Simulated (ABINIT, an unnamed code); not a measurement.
An unnamed-code input for a self-consistent single point of CrPbO₃ (Pm-3m, 5 atoms in the cell) (DFT, PBEsol, plane waves, PAW files made with PBE):

Unnamed-code input:
```yaml
# CrPbO3
crystal:
  lattice:
    - [3.961714, 0.000000, 0.000000]
    - [0.000000, 3.961714, 0.000000]
    - [0.000000, 0.000000, 3.961714]
  atoms:
    - { symbol: Cr, position: [0.000000, 0.000000, 0.000000], spin: 3.0 }
    - { symbol: Pb, position: [0.500000, 0.500000, 0.500000] }
    - { symbol: O, position: [0.000000, 0.000000, 0.500000] }
    - { symbol: O, position: [0.500000, 0.000000, 0.000000] }
    - { symbol: O, position: [0.000000, 0.500000, 0.000000] }
kpoints:
  mp_grid: { grid: [8, 8, 8] }
hamiltonian:
  xc: pbesol
  pseudopotentials: { paw: { folder: ./paw }, kind: paw }
magnetization:
  spin_polarized: true
scf:
  occupations: { method: gaussian, width: 0.0037 Ry }
output:
  forces: true
  eigenvalues: true
  stress: true
```

Problem. Give the ABINIT input for the same structure, mesh, smearing and functional.

Solution. One input that does it (others would too):

```
# CrPbO3, JTH v2.0 PBE PAW
pp_dirpath "./"
pseudos "Cr.GGA_PBE-JTH.xml, Pb.GGA_PBE-JTH.xml, O.GGA_PBE-JTH.xml"
acell 7.4865544441 7.4865544441 7.4865544441
rprim
         1.0000000000    0.0000000000    0.0000000000
         0.0000000000    1.0000000000    0.0000000000
         0.0000000000    0.0000000000    1.0000000000
natom 5
ntypat 3
znucl 24 82 8
typat 1 2 3 3 3
xred
         0.0000000000    0.0000000000    0.0000000000
         0.5000000000    0.5000000000    0.5000000000
         0.0000000000    0.0000000000    0.5000000000
         0.5000000000    0.0000000000    0.0000000000
         0.0000000000    0.5000000000    0.0000000000
ecut 60 Ry
pawecutdg 120 Ry
pawxcdev 0
ixc -116133
nsppol 2
spinat
      0 0 3
      0 0 0
      0 0 0
      0 0 0
      0 0 0
occopt 7
tsmear 0.05 eV
nband 33
kptopt 1
ngkpt 8 8 8
nshiftk 1
shiftk 0 0 0
nstep 60
toldfe 1.0e-09
prtwf 0
prtden 0
enunit 1
```

Basis settings and potentials, where a program has them, do not carry over. This input uses DFT, PBEsol, plane waves, PAW (JTH v2.0 PBE PAW, files made for PBE). The width in Ry is rounded to four decimals. Both were run: pressure -16.63 GPa in the unnamed code and -16.28 in ABINIT; size of the net moment 0.40 μB/atom in the unnamed code and 0.40 in ABINIT. The unnamed code's pressure is the one without its finite-basis correction.

On the unnamed code: the starting cell comes from a database of computed structures (which also holds hypothetical and non-ambient phases and stackings), without a prior relaxation at this level. Its lattice was rescaled by a random factor within 2.5 % of one. With one magnetic atom in the cell only a parallel order is possible. With a pressure of about -16 GPa the cell is away from its equilibrium volume at this level.

On ABINIT: the starting cell comes from a database of computed structures (which also holds hypothetical and non-ambient phases and stackings), without a prior relaxation at this level. Its lattice was rescaled by a random factor within 2.5 % of one. With one magnetic atom in the cell only a parallel order is possible. The potentials were made for another functional than the one used. With a pressure of about -16 GPa the cell is away from its equilibrium volume at this level.
